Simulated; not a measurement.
How far PBE and r2SCAN part for PbSe, tensor shear ε_yz = −0.83 %

The parent structure is PbSe in the rock salt structure (space group Fm-3m, No. 225; a = 6.2178 Å). Axes: x, y, z lie along the cube axes.

(Cell as relaxed with PBE.)

Levels (PAW): PBE (420 eV, no SOC); r2SCAN (500 eV, without spin-orbit coupling).

Each level relaxes its own structure.

```
base                      PBE    r2SCAN
-------------------  --------  --------
volume per atom      30.05 Å³  29.48 Å³
lattice parameter a   6.218 Å   6.178 Å
band gap              0.43 eV   0.67 eV
```

One thing is altered: tensor shear ε_yz = −0.83 % (engineering shear γ = -0.0166), atoms relaxed at fixed cell.

```json
[
 {"quantity": "valley order (the lowest conduction-band minima on the path, energy above the VBM, named in the base's zone)", "PBE": "L along [1-1-1] 0.36 eV; L along [1-11] 0.44 eV; a point along [011], about 0.6 Å⁻¹ from Γ 1.12 eV; a point along [01-1], about 0.6 Å⁻¹ from Γ 1.25 eV", "r2SCAN": "(withheld)"},
 {"quantity": "smallest direct gap", "PBE": "0.43 eV", "r2SCAN": "(withheld)"},
 {"quantity": "stress (xx, yy, zz, yz, xz, xy; compression positive)", "PBE": "(-0.01, -0.01, -0.01, 0.29, 0.00, 0.00) GPa", "r2SCAN": "(withheld)"}
]
```

Problem. Predict the r2SCAN column.

Solution. 
- valley order (the lowest conduction-band minima on the path, energy above the VBM, named in the base's zone), r2SCAN: L along [1-1-1] 0.58 eV; L along [1-11] 0.67 eV; a point along [011], about 0.6 Å⁻¹ from Γ 1.35 eV; a point along [01-1], about 0.6 Å⁻¹ from Γ 1.50 eV
- smallest direct gap, r2SCAN: 0.66 eV
- stress (xx, yy, zz, yz, xz, xy; compression positive), r2SCAN: (-0.01, -0.01, -0.01, 0.30, 0.00, 0.00) GPa

Both order the valleys alike; PBE's smallest direct gap lies 0.23 eV below r2SCAN's. Neither level is exact; r2SCAN is the comparison here, not a measurement.

With Pb present, leaving out spin-orbit coupling can change the band edges. The cells carry an imposed strain or load. Stability against distortions was not tested.
